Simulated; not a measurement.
Base system: ZrO2 (space group P4_2/nmc, No. 137; a = 3.621 Å, c = 5.283 Å). Axes: x, y, z lie along a, b, c of the conventional cell.

Level of theory: PBE (PAW; 420 eV plane waves; scalar-relativistic without spin-orbit coupling).

Strains are applied to the cell and any free atomic positions relax; under stress the whole cell relaxes.

One change was made to it. Results:

The electron mass goes from 2.3 mₑ along c, 0.61 mₑ across (at Γ) to 2.3 mₑ along z, 0.63 mₑ across (at Γ); the band gap stays essentially unchanged (4.04 eV against 4.03 eV).

Task: Which change produced these results?
A) uniaxial strain ε_xx = −3.16 %
B) uniaxial stress, 5 GPa compression along x
C) uniaxial strain ε_zz = −2.19 %

Result: B, uniaxial stress, 5 GPa compression along x. For comparison, the band gap in the other runs: uniaxial strain ε_zz = −2.19 % gives 3.87 eV; uniaxial strain ε_xx = −3.16 % gives 4.10 eV.

Masses are band curvatures over ±0.01 Å⁻¹ around the edge. Stability under load was not tested beyond the relaxation. This is not the structure that ZrO2 has at room temperature and ambient pressure.
